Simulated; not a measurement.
The parent structure is PbTiO$_{3}$ (space group P4mm, No. 99; a = 3.839 Å, c = 4.781 Å). Axes: x, y, z lie along a, b, c of the conventional cell.

Perturbation: strain tensor (xx, yy, zz, yz, xz, xy) = (−1.01, −1.26, −0.52, −0.96, +2.42, −1.33) %; the atoms relax in the strained cell.

The values are results of plane-wave PAW DFT at the PBE level (unnamed code 420 eV), no SOC, not measurements.

Q: Give the band edges at the high-symmetry points of the new zone, measured from its valence-band maximum.

A: 
| point | valence edge (eV) | conduction edge (eV) |
|---|---|---|
| Γ | -1.10 | 1.94 |
| X | -0.01 | 2.83 |
| Y | -1.15 | 1.93 |
| Z | 0.00 | 2.82 |
| R | -0.39 | 2.88 |
| T | -0.91 | 3.04 |
| U | -0.39 | 2.76 |
| V | -0.90 | 3.04 |

The gap is 1.93 eV, indirect, Z → Y.

Spin-orbit coupling, missing from the scalar runs, can matter with Pb. No phonon test of stability was made. All final runs are without spin polarisation. k-point labels follow each cell's own Brillouin zone.
